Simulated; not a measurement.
System: TeO2 (P2₁2₁2₁, No. 19). Method: PBE-D4 (PAW).

Run with plane-wave cutoff 520 eV, scalar-relativistic PAW data made under PBE.

Computed at the level's own relaxed cell.

Task: Predict the volume per atom.

Result: 
- volume per atom = 15.16 Å³/atom

Note: the bulk modulus comes from volumes at which shape and atoms were relaxed.

Spin–orbit coupling is not included.

Computed values are for the static lattice.

Computing time: around 2.1 core-hours (rough).
